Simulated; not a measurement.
Start of a relaxation of Be(Se,Te) alloy cell Be2SeTe (zinc blende start), prepared with a machine-learned potential:

```
CELL_PARAMETERS angstrom
      0.00000     5.40047     5.40047
      5.39793    -0.00232     5.40279
      5.39793     5.40279    -0.00232
ATOMIC_POSITIONS crystal
  Be 0.00737 0.97922 0.00603
  Be 0.99352 0.98714 0.51194
  Be 0.00739 0.51194 0.98714
  Be 0.99291 0.51314 0.50103
  Be 0.50737 0.00603 0.97923
  Be 0.50739 0.98714 0.51194
  Be 0.49352 0.51194 0.98714
  Be 0.49291 0.50103 0.51314
  Te 0.12307 0.12693 0.12693
  Te 0.12449 0.12835 0.62267
  Se 0.12570 0.62194 0.12667
  Se 0.12554 0.62446 0.62446
  Te 0.62308 0.12693 0.12693
  Se 0.62570 0.12667 0.62194
  Te 0.62449 0.62267 0.12835
  Se 0.62554 0.62446 0.62446
```

Method: PBE (plane waves to 420 eV, PAW). Spin–orbit coupling is left out. Its k-point mesh 4×4×4, Fermi–Dirac width 0.01 eV.

Held fixed: nothing of the cell; free forces relaxed under 0.03 eV/Å.

Task: What does it relax into, and how much energy is released?

Result: The energy falls by 0.052 eV, and the end has space group Ima2, which the start had and the run cannot lower.

```
CELL_PARAMETERS angstrom
      0.00000     5.42600     5.42600
      5.42926    -0.00152     5.42752
      5.42926     5.42752    -0.00152
ATOMIC_POSITIONS crystal
  Be 0.00606 0.98172 0.00617
  Be 0.98995 0.98886 0.51135
  Be 0.00984 0.51135 0.98886
  Be 0.99453 0.51356 0.49738
  Be 0.50606 0.00617 0.98172
  Be 0.50984 0.98886 0.51135
  Be 0.48995 0.51135 0.98886
  Be 0.49453 0.49738 0.51356
  Te 0.12490 0.12510 0.12510
  Te 0.12495 0.12405 0.62604
  Se 0.12519 0.62409 0.12552
  Se 0.12457 0.62543 0.62543
  Te 0.62490 0.12510 0.12510
  Se 0.62519 0.12552 0.62409
  Te 0.62495 0.62604 0.12405
  Se 0.62457 0.62543 0.62543
```
